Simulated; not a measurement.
NbN: 2 GPa uniaxial tension along x

Base system: NbN in the rock salt structure (space group Fm-3m, No. 225; a = 4.412 Å; relaxed with 0.1 eV smearing). Axes: x, y, z lie along the cube axes.

One thing is altered: 2 GPa uniaxial tension along x, with the cell and atoms free to relax against it.

The values are results of r2SCAN, spin-orbit coupling left out, not measurements. Γ-centred 23×23×23 mesh, Fermi–Dirac width 0.1 eV.

- Volume per atom = 10.76 Å³ (base 10.73 Å³)
- Space group = I4/mmm (No. 139) (base Fm-3m (No. 225))
- Shortest interatomic distance = 2.205 Å (base 2.206 Å)
- Energy relative to the base (free energy F) = +0.2 meV/atom
- Band gap = zero (base zero)
- Strain response (xx, yy, zz) = (+0.32, −0.05, −0.05) %
- Secant Young's modulus along x = 620 GPa
- Mean lateral Poisson ratio = 0.17

Only the symmetry that the load breaks is released, and stability is untested.
